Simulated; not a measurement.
We consider AlB2-type AlB2, described by r²SCAN (plane waves, PAW).

Run with plane-wave cutoff 560 eV, 24×24×18 k mesh (along the axes of the cell as run), Fermi–Dirac smearing 0.05 eV, scalar-relativistic PAW data made under PBE.

Cell (relaxed at this level):

```cif
data_AlB2
_chemical_formula_sum 'Al1 B2'
_space_group_name_H-M_alt 'P 1'
_space_group_IT_number 1
_cell_length_a 2.99256
_cell_length_b 2.99256
_cell_length_c 3.27020
_cell_angle_alpha 90.000
_cell_angle_beta 90.000
_cell_angle_gamma 120.000
loop_
_space_group_symop_operation_xyz
  'x, y, z'
loop_
_atom_site_label
_atom_site_type_symbol
_atom_site_fract_x
_atom_site_fract_y
_atom_site_fract_z
_atom_site_occupancy
Al1 Al 0.00000 0.00000 0.00000 1
B1 B 0.33333 0.66667 0.50000 1
B2 B 0.66667 0.33333 0.50000 1
```

Task: What does this level give for the bulk modulus and pressure derivative B′ of the bulk modulus?

Result: 
- bulk modulus: 187 GPa
- pressure derivative B′ of the bulk modulus: 4.0

The run finds no gap.

Measured, for comparison: bulk modulus 170 ± 1 GPa (300 K, no zero-point or thermal correction, Al-deficient sample, Al0.89B2; as tabulated in Loa et al. (2002), arXiv:cond-mat/0206051). Computed (rounded) less measured: bulk modulus +10 %.

Note: the bulk modulus comes from volumes at which shape and atoms were relaxed.

The computed numbers hold no vibrational or temperature effects.
